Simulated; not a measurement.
Input and output of a self-consistent single point for KCl (Fm-3m, 2 atoms in the cell) (unnamed code).

Method: PBE, PAW files (plane waves; the unnamed code).

```xyz
2
Lattice="0.0000 3.1488 3.1488 3.1488 0.0000 3.1488 3.1488 3.1488 0.0000" Properties=species:S:1:pos:R:3 pbc="T T T"
K      0.0000     0.0000     0.0000
Cl     3.1488     3.1488     3.1488
```

Reference input (self-consistent single point, DFT, LDA (PW92), plane waves, PAW files made with PBE): kpoints.mp_grid.grid = 9 9 9; hamiltonian.xc = lda; hamiltonian.pseudopotentials = {kind: paw} (the program's default PAW files); scf.occupations.method = gaussian; scf.occupations.width = 0.0037 Ry. This run's input differs from it in these lines:

Unnamed-code input:
```diff
@@ -10,5 +10,5 @@
 kpoints:
-  mp_grid: { grid: [9, 9, 9] }
+  mp_grid: { grid: [7, 7, 7] }
 hamiltonian:
-  xc: lda
+  xc: pbe
   pseudopotentials: { paw: { folder: ./paw }, kind: paw }
```

Log, with long lists cut:

```
SCF iter   1: F=—  HF=-2622.041347 eV  |F-HF|=—  |Δ(HF+E_count)|=         —  Δρ=4.49e-2  dr2=1.97e0  ethr=3.10e-3  ⟨swp⟩=7.2  Hψ=1670  notcnv=0
all-band conjugate gradients solve this SCF's bands
preconditioner: auto → none
SCF iter   2: F=—  HF=-2621.234737 eV  |F-HF|=—  |Δ(HF+E_count)|=   8.07e-1  Δρ=1.12e-2  dr2=1.23e-1  ethr=3.10e-3  ⟨swp⟩=4.0  Hψ=746  notcnv=0
SCF iter   3: F=—  HF=-2621.214803 eV  |F-HF|=—  |Δ(HF+E_count)|=   1.99e-2  Δρ=4.53e-3  dr2=1.35e-2  ethr=7.68e-4  ⟨swp⟩=2.0  Hψ=388  notcnv=0
SCF iter   4: F=—  HF=-2621.221014 eV  |F-HF|=—  |Δ(HF+E_count)|=   6.21e-3  Δρ=1.32e-3  dr2=1.19e-3  ethr=8.45e-5  ⟨swp⟩=2.5  Hψ=402  notcnv=0
SCF iter   5: F=—  HF=-2621.222185 eV  |F-HF|=—  |Δ(HF+E_count)|=   1.17e-3  Δρ=1.46e-4  dr2=1.22e-5  ethr=7.45e-6  ⟨swp⟩=2.4  Hψ=457  notcnv=0
SCF iter   6: F=—  HF=-2621.222209 eV  |F-HF|=—  |Δ(HF+E_count)|=   2.37e-5  Δρ=1.68e-5  dr2=1.44e-7  ethr=7.61e-8  ⟨swp⟩=2.0  Hψ=377  notcnv=0
SCF iter   7: F=-2621.222209 eV  HF=-2621.222209 eV  |F-HF|=1.57e-9  |Δ(HF+E_count)|=   5.16e-8  Δρ=3.22e-6  dr2=3.85e-9  ethr=6.25e-10  ⟨swp⟩=7.8  Hψ=1500  notcnv=0
SCF 1 converged in 7 iterations: F = -2621.222209 eV  dr2 = 3.85e-9
Free energy (F): -2621.222209 eV
Internal energy: -2621.222209 eV  (E = F + TS)
E sigma→0 (E₀):  -2621.222209 eV
Fermi energy:    3.422794 eV
--- Forces (eV/Å), atoms counted from 1 ---
  atom   1  K     -0.00000000     0.00000000    -0.00000000
  atom   2  Cl     0.00000000    -0.00000000    -0.00000000
--- Stress (GPa, compression-positive) ---
        0.713317      -0.000000       0.000000
       -0.000000       0.713317      -0.000000
       -0.000000      -0.000000       0.713317
  P = ⅓ Tr σ = 0.7133 GPa (7.133 kbar)
  The stress holds the Pulay correction. Without it, at fixed plane waves, as pw.x and ABINIT print it: P = 0.7113 GPa
```

The run converged in 7 iterations. Against the reference run the pressure goes from -1.99 to 0.71 GPa and the gap on the mesh goes from 4.737 to 5.182 eV.

The starting cell comes from a database of computed structures (which also holds hypothetical and non-ambient phases and stackings), without a prior relaxation at this level. Its lattice was rescaled by a random factor within 2.5 % of one. The unnamed code's pressure includes its estimate of the finite-basis (Pulay) stress.
